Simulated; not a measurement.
rock salt KBr, (110) cell, strained to NaI (held in plane at the lattice of NaI): strain -2.57 and -2.57 % in plane, +2.14 % along the normal after relaxing.

```
CELL_PARAMETERS angstrom
      4.61741     0.00000     0.00000
      0.00000     6.53000     0.00000
      0.00000     0.00000     4.84082
ATOMIC_POSITIONS crystal
  K  0.00000 0.00000 0.00000
  Br 0.00000 0.50000 0.00000
  K  0.50000 0.50000 0.50000
  Br 0.50000 0.00000 0.50000
```

Values marked by level come from PBE (plane waves to 420 eV, PAW); r2SCAN (plane waves to 500 eV, PAW); PBE with spin-orbit coupling (plane waves to 420 eV, PAW); HSE06 (plane waves to 420 eV, PAW). Geometries and values that name no level are of the first. Values not marked SOC have no spin–orbit coupling; PBE gaps are too small against experiment. Its k-point mesh 7×5×7, Fermi–Dirac width 0.01 eV. HSE06 ran on meshes of its own (4×3×4); its edges and gaps are taken over the mesh and over extra points off it, mostly where PBE has its edges.

All levels ran on one geometry.

| level | mesh | gap (eV) | valence edge over the mean potential (eV) | conduction edge (eV) |
|---|---|---|---|---|
| PBE | 7×5×7 | 4.34 | -0.81 | 3.53 |
| r2SCAN | 7×5×7 | 4.98 | -1.21 | 3.77 |
| HSE06 | 4×3×4 | 5.50 | -1.68 | 3.82 |
| PBE+SOC | 7×5×7 | 4.20 | -0.66 | 3.53 |
